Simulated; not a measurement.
**By hand: formation energy of CoC (P2₁3) from the elements**

We look at the formation energy of CoC (P2₁3) from the elements. Reaction: C (graphite) + Co (hcp) → CoC (P2₁3). The sign is products less reactants. The value is per atom of the solid.

CoC (P2₁3), 8 atoms in the cell; this is a structure built by hand that this text hasn't matched to a measured one; spin state with PBE: no moments. Conventional cell: a = b = c = 4.0614 Å, α = β = γ = 90.00°.

Co (hcp, P6₃/mmc), 2 atoms in the cell; spin state with PBE: parallel moments, net moment 3.2 μB a cell.

The program with PAW potentials; structures come from PBE+D3(BJ) relaxations, nuclei static, no net charge. The program runs with its PAW set soft_1. Other levels take these structures. The lattices are those relaxed with PBE+D3(BJ), so at other levels the solids can be strained, which adds to the spread. Space groups of crystals are read within 0.01 Å. Spin states are those reached from the starting moments, not proven ground states. The state moves with the level: Co (hcp) has a net moment of 3.5 μB with r2SCAN+D4 and 3.2 μB with PBE.

Total energies of the cells in eV, at zero smearing width. They compare only within one column; the weights balance every element.

```
cell          atoms  weight     r2SCAN+D4          RPBE
------------  -----  ------  ------------  ------------
CoC (P2₁3)        8      +1  -21527.82532  -21527.47082
C (graphite)      4      −1   -1006.95900   -1008.87321
Co (hcp)          2      −2  -10263.34666  -10262.04386
```

r2SCAN+D4: (-21527.82532) − (-1006.95900) − 2 × (-10263.34666) = 5.827 eV; dividing by 8 atoms gives 0.73 eV/atom.

RPBE: (-21527.47082) − (-1008.87321) − 2 × (-10262.04386) = 5.490 eV; dividing by 8 atoms gives 0.69 eV/atom.

What follows from the r2SCAN+D4 value: A formula unit of CoC has 2 atoms, so it forms with 0.7284 × 2 = 1.457 eV, or 140.6 kJ/mol at 96.485 kJ/mol per eV.
